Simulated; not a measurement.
Functionals compared on OH on the 1x1 (100) surface of rock-salt MgO (cut with top plane Mg + O), one in a 2x2 cell, started at the site 'bridge Mg-O (span 2.1 Å)', in the program (plane waves, PAW). The structure was relaxed with PBE; the other rows are single points on it, each with its references at the same level. Cutoff 420 eV (500 eV for r2SCAN). The points keep PBE's geometry, so the relaxation of a polaron and the settling of charge on one site are left out.

Model: 34-atom slab, 6.4 Å thick at the start under the adsorbate (thin: gaps and levels are the slab's own), 3x3x1 mesh, Fermi-Dirac 0.01 eV, dipole correction, 16 atoms held, the rest relaxed; no symmetry held; spin-polarised, ending with about 1.0 μB a cell; orders that need a larger cell were not tried, no spin-orbit, no U, no dispersion correction. At the end it is bonded to 2 Mg. In PBE it is, or lies within 0.03 eV of, the lowest of the starts that converged. These notes are the PBE run's. RPBE: The program's check for a lower electronic state was not made. r2SCAN: The program's check for a lower electronic state was not made. Adsorption energies are against H2O(g) − ½ H2(g). A negative adsorption energy means that the adsorbate is more stable on the surface than in its reference.

```
functional  adsorption energy (eV)  magnetic moment of the cell (μB)  rough cost of the single point
----------  ----------------------  --------------------------------  ------------------------------
PBE                           1.95                              1.00                               –
RPBE                             ?                              1.00          roughly 5 core-minutes
r2SCAN                        1.84                              1.00   around 9 core-minutes (rough)
```

Q: Fill in the missing entries.

A: 
- RPBE, adsorption energy (eV): 2.01

The program is a code for electronic structure.
